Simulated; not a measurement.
The structure below was relaxed with plane-wave PAW DFT at the PBEsol-D3(BJ) level (unnamed code 420 eV), without spin-orbit coupling.

```
MgH2
1.0
    2.97260     0.00000     0.00000
   -1.48630     2.57435     0.00000
    0.00000     0.00000     3.98972
Mg H
1 2
Cartesian
  0.00000   0.00000   0.00000
  0.00000   1.71623   0.93908
  1.48630   0.85812   3.05064
```

### Question
Find the space group and the Wyckoff positions.

### Answer
Space group P-3m1 (No. 164); a = b = 2.9726 Å, c = 3.9897 Å, α = β = 90.00°, γ = 120.00°

```tsv
atom	site	symmetry	x	y	z
Mg	1a	-3m.	0.0000	0.0000	0.0000
H	2d	3m.	0.3333	0.6667	0.2354
```

This cell is hypothetical: it was made by putting Mg in place of Ba in a P-3m1 cell of BaH2, and its stability was not tested. At ambient conditions MgH2 has the rutile structure. MgH2 changed shape or symmetry markedly on relaxing and may have left the parent's structure type.
